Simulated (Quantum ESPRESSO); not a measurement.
Input and output of a self-consistent single point for Li2Se (I4mm, 3 atoms in the cell) (Quantum ESPRESSO)

Computed with LDA (PZ), GBRV 1.5 ultrasoft (LDA) pseudopotentials (plane waves; Quantum ESPRESSO).

The input file:

```fortran
&control
 calculation = 'scf'
 prefix = 'li2se'
 outdir = './work'
 pseudo_dir = './'
 tprnfor = .true.
 tstress = .true.
/
&system
 ibrav = 0
 celldm(1) = 7.97734180
 nat = 3
 ntyp = 2
 ecutwfc = 40
 ecutrho = 200
 occupations = 'smearing'
 smearing = 'fermi-dirac'
 degauss = 0.000734986
/
&electrons
 conv_thr = 1e-10
 mixing_beta = 0.7
/
ATOMIC_SPECIES
Li     6.9400  li_lda_v1.4.uspp.F.UPF
Se    78.9710  se_lda_v1.uspp.F.UPF
ATOMIC_POSITIONS crystal
Li    0.25000000    0.25000000    0.25000000
Li    0.75000000    0.75000000    0.75000000
Se    0.00837500    0.00837500   -0.00837500
K_POINTS automatic
7 7 7  0 0 0
CELL_PARAMETERS alat
   0.00000000     0.70710678     0.70710678
   0.70710678     0.00000000     0.70710678
   0.70710678     0.70710678     0.00000000
```

Output (repeated stretches shortened):

```
     Message from routine setup:
     using ibrav=0 with symmetry is DISCOURAGED, use correct ibrav instead
     G-vector sticks info
     --------------------
     sticks:   dense  smooth     PW     G-vecs:    dense   smooth      PW
     Sum         871     703    211                17153    12195    2085

     bravais-lattice index     =            0
     lattice parameter (alat)  =       7.9773  a.u.
     unit-cell volume          =     358.9712 (a.u.)^3
     number of atoms/cell      =            3
     number of atomic types    =            2
     number of electrons       =        12.00
     number of Kohn-Sham states=           10
     kinetic-energy cutoff     =      40.0000  Ry
     charge density cutoff     =     200.0000  Ry
     scf convergence threshold =      1.0E-10
     mixing beta               =       0.7000
     number of iterations used =            8  plain     mixing
     Exchange-correlation= SLA  PZ   NOGX NOGC
                           (   1   1   0   0   0   0   0)

     crystal axes: (cart. coord. in units of alat)
               a(1) = (   0.000000   0.707107   0.707107 )
               a(2) = (   0.707107   0.000000   0.707107 )
               a(3) = (   0.707107   0.707107   0.000000 )

     reciprocal axes: (cart. coord. in units 2 pi/alat)
               b(1) = ( -0.707107  0.707107  0.707107 )
               b(2) = (  0.707107 -0.707107  0.707107 )
               b(3) = (  0.707107  0.707107 -0.707107 )

     ./li_lda_v1.4.uspp.F.UPF
     Pseudo is Ultrasoft, Zval =  3.0
     Using radial grid of  751 points,  5 beta functions with:
     Q(r) pseudized with 10 coefficients,  rinner =    1.150   1.150   1.150

     ./se_lda_v1.uspp.F.UPF
     Pseudo is Ultrasoft + core correction, Zval =  6.0
     Using radial grid of  877 points,  6 beta functions with:
     Q(r) pseudized with  8 coefficients,  rinner =    1.300   1.300   1.300
                                                       1.300   1.300

     atomic species   valence    mass     pseudopotential
     Li                3.00     6.94000     Li( 1.00)
     Se                6.00    78.97100     Se( 1.00)

      8 Sym. Ops. (no inversion) found

   Cartesian axes

     site n.     atom                  positions (alat units)
         1        Li     tau(   1) = (   0.3535534   0.3535534   0.3535534  )
         2        Li     tau(   2) = (   1.0606602   1.0606602   1.0606602  )
         3        Se     tau(   3) = (   0.0000000   0.0000000   0.0118440  )

     number of k points=    40  Fermi-Dirac smearing, width (Ry)=  0.0007
                       cart. coord. in units 2pi/alat
        k(    1) = (   0.0000000   0.0000000   0.0000000), wk =   0.0058309
        k(    2) = (   0.1010153   0.1010153  -0.1010153), wk =   0.0466472
        k(    3) = (   0.2020305   0.2020305  -0.2020305), wk =   0.0466472
   [... 37 lines left out ...]

     Dense  grid:    17153 G-vectors     FFT dimensions: (  36,  36,  36)

     Smooth grid:    12195 G-vectors     FFT dimensions: (  36,  36,  36)

     Initial potential from superposition of free atoms

     starting charge      11.0984, renormalised to      12.0000

     Self-consistent Calculation

     iteration #  1     ecut=    40.00 Ry     beta= 0.70
     Davidson diagonalization with overlap
     ethr =  1.00E-02,  avg # of iterations =  3.2

     Threshold (ethr) on eigenvalues was too large:
     Diagonalizing with lowered threshold

     Davidson diagonalization with overlap
     ethr =  6.74E-04,  avg # of iterations =  1.5

     total energy              =     -72.06075355 Ry
     estimated scf accuracy    <       0.08018185 Ry

     iteration #  2     ecut=    40.00 Ry     beta= 0.70
     Davidson diagonalization with overlap
     ethr =  6.68E-04,  avg # of iterations =  1.2

     total energy              =     -72.06237363 Ry
     estimated scf accuracy    <       0.00425613 Ry

     iteration #  3     ecut=    40.00 Ry     beta= 0.70
     Davidson diagonalization with overlap
     ethr =  3.55E-05,  avg # of iterations =  3.5

     total energy              =     -72.06406275 Ry
     estimated scf accuracy    <       0.00007773 Ry

   [... 5 blocks of this kind left out ...]

     iteration #  9     ecut=    40.00 Ry     beta= 0.70
     Davidson diagonalization with overlap
     ethr =  5.99E-11,  avg # of iterations =  2.0

     total energy              =     -72.06414270 Ry
     estimated scf accuracy    <          1.8E-10 Ry

     iteration # 10     ecut=    40.00 Ry     beta= 0.70
     Davidson diagonalization with overlap
     ethr =  1.53E-12,  avg # of iterations =  5.8

     End of self-consistent calculation

          k = 0.0000 0.0000 0.0000 (  1471 PWs)   bands (ev):

   -41.4923 -41.4632  -9.3209   2.1710   2.1710   2.1779   5.4342   7.6616
     7.6657   7.6657

          k = 0.1010 0.1010-0.1010 (  1516 PWs)   bands (ev):

   -41.4907 -41.4645  -9.2581   1.3298   2.0477   2.0531   6.0383   7.9353
     7.9575   8.1856

   [... 38 blocks of this kind left out ...]

     the Fermi energy is     3.7202 ev

!    total energy              =     -72.06414270 Ry
     estimated scf accuracy    <          8.4E-12 Ry
     smearing contrib. (-TS)   =       0.00000000 Ry
     internal energy E=F+TS    =     -72.06414270 Ry

     The total energy is F=E-TS. E is the sum of the following terms:
     one-electron contribution =     -16.64178060 Ry
     hartree contribution      =       9.22863083 Ry
     xc contribution           =     -35.85250769 Ry
     ewald contribution        =     -28.79848524 Ry

     convergence has been achieved in  10 iterations

     Forces acting on atoms (cartesian axes, Ry/au):

     atom    1 type  1   force =     0.00000000    0.00000000    0.00310598
     atom    2 type  1   force =     0.00000000   -0.00000000    0.00310598
     atom    3 type  2   force =     0.00000000    0.00000000   -0.00621196

     Total force =     0.007608     Total SCF correction =     0.000000

          total   stress  (Ry/bohr**3)                   (kbar)     P=      -20.18
  -0.00013651  -0.00000000   0.00000000          -20.08       -0.00        0.00
  -0.00000000  -0.00013651   0.00000000           -0.00      -20.08        0.00
   0.00000000   0.00000000  -0.00013862            0.00        0.00      -20.39

   JOB DONE.
```

The run converged in 10 iterations.

The starting cell has typed, rounded lattice constants, without a prior relaxation at this level. Its lattice was rescaled by up to half a per cent. One atom was moved a little off its site on purpose.
